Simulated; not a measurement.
The reference is KF in the rock salt structure (space group Fm-3m, No. 225; a = 5.307 Å). Axes: x, y, z lie along the cube axes.

Structures relaxed with PBEsol, scalar-relativistic without spin-orbit coupling.

Base:

Simulated powder pattern, Cu Kα1, λ = 1.54056 Å (kinematic, ideal powder, no thermal factors, no anomalous dispersion; the 8 strongest lines at most, above 2 %, up to 2θ = 90°):

```json
[
 {"2θ (°)": "29.12", "I/Imax (%)": "23", "hkl": "(111)"},
 {"2θ (°)": "33.75", "I/Imax (%)": "100", "hkl": "(200)"},
 {"2θ (°)": "48.48", "I/Imax (%)": "61", "hkl": "(220)"},
 {"2θ (°)": "57.55", "I/Imax (%)": "9.3", "hkl": "(311)"},
 {"2θ (°)": "60.37", "I/Imax (%)": "19", "hkl": "(222)"},
 {"2θ (°)": "70.99", "I/Imax (%)": "7.9", "hkl": "(400)"},
 {"2θ (°)": "78.50", "I/Imax (%)": "4.0", "hkl": "(331)"},
 {"2θ (°)": "80.95", "I/Imax (%)": "21", "hkl": "(420)"}
]
```

It is then changed as follows: biaxial strain −1.25 %, plane normal [111], relaxed out of plane (Cartesian); in-plane vectors clamped, the third vector and the atoms free.

After the change:

Simulated powder pattern, Cu Kα1, λ = 1.54056 Å (kinematic, ideal powder, no thermal factors, no anomalous dispersion; the 8 strongest lines at most, above 2 %, up to 2θ = 90°):

```
2θ (°)  d (Å)  I/Imax (%)       hkl
------  -----  ----------  --------
29.42   3.033          17  (1 1 -1)
33.92   2.641         100     (200)
48.31   1.882          32     (220)
49.13   1.853          30  (2 0 -2)
61.04   1.517          14  (2 2 -2)
71.37   1.320         7.9     (400)
80.79   1.189          11     (420)
82.04   1.174          10  (4 0 -2)
```

The indices refer to the base's conventional cell; one index is shown for lines that coincide. The space group is now R-3m (No. 166).

No phonon test of stability was made.
